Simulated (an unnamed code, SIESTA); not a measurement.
## Code comparison for Ba3Sr (Fm-3m, 4 atoms in the cell)

Relaxation of cell and atoms.

```
CELL_PARAMETERS angstrom
      0.00000     5.06997     5.06997
      5.06997     0.00000     5.06997
      5.06997     5.06997     0.00000
ATOMIC_POSITIONS crystal
  Ba 0.25000 0.25000 0.25000
  Ba 0.75000 0.75000 0.75000
  Ba 0.50000 0.50000 0.50000
  Sr 0.00000 0.00000 0.00000
```

Shared settings, as the unnamed code writes them: kpoints.mp_grid.grid = 7 7 7; scf.occupations.method = fermi_dirac; scf.occupations.width = 0.0073 Ry. Potentials and cutoffs stand in the table.

```tsv
code	model	final volume (Å³/atom)	cutoff
SIESTA	GGA PBEsol, numerical atomic orbitals DZP, PseudoDojo PBEsol standard norm-conserving potentials (rewritten from UPF to PSML)	76.56	grid 350 Ry
unnamed code	PBEsol, PAW files made with PBE	56.68	default
```

The spread over the programs that give each value: final volume within 19.88 Å³/atom.

SIESTA's DZP basis here holds only s and p orbitals on Ba and Sr. The empty d shells, which take part in the bonding of these metals, are missing, so its much larger volume is to be read as a basis artefact, not as a property of PBEsol or of the crystal. The programs treat the finite-basis stress differently while the cell relaxes: the unnamed code adds an estimate of it.

The starting cell comes from a database of computed structures (which also holds hypothetical and non-ambient phases and stackings), without a prior relaxation at this level. Its lattice was rescaled by a random factor within 2.5 % of one.

Keys are those of the unnamed code.
